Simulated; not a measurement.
Rh, response to strain

Base system: Rh in the fcc (Cu type) structure (space group Fm-3m, No. 225; relaxed with 0.1 eV smearing).

```
Rh
1.0
    0.00000     1.91600     1.91600
    1.91600     0.00000     1.91600
    1.91600     1.91600     0.00000
Rh
1
Direct
  0.00000   0.00000   0.00000
```

Cartesian axes are those of the cell as printed.

Strains are applied to the cell and any free atomic positions relax; under biaxial strain the out-of-plane vector relaxes too.

The values are results of PBE, PAW, 420 eV (scalar-relativistic without spin-orbit coupling), not measurements.

Notes on the quantities. pressure: mean of the normal stresses, compression positive; energy relative to the base: free energy F.

```csv
case,volume per atom,pressure,energy relative to the base
base,14.07 Å³,0.0 GPa,0 meV/atom
"biaxial strain +0.57 %, plane normal [001], relaxed out of plane",14.16 Å³,-1.6 GPa,+1.2 meV/atom
"biaxial strain +2.53 %, plane normal [001], relaxed out of plane",14.46 Å³,-6.2 GPa,+22 meV/atom
"biaxial strain −1.10 %, plane normal [110], relaxed out of plane",13.86 Å³,4.1 GPa,+5.8 meV/atom
isotropic strain −1.48 %,13.45 Å³,12.8 GPa,+23 meV/atom
isotropic strain −0.79 %,13.74 Å³,6.4 GPa,+6.5 meV/atom
isotropic strain +1.13 %,14.55 Å³,-7.9 GPa,+12 meV/atom
isotropic strain +4.03 %,15.84 Å³,-22.1 GPa,+138 meV/atom
uniaxial strain ε_zz = −2.01 %,13.78 Å³,5.5 GPa,+7.5 meV/atom
tensor shear ε_yz = +0.42 %,14.07 Å³,0.0 GPa,+0.6 meV/atom
```

Stability against distortions was not tested. The final runs are not spin-polarised. Rh lies near a magnetic instability that expansion can trigger; it was not tested.
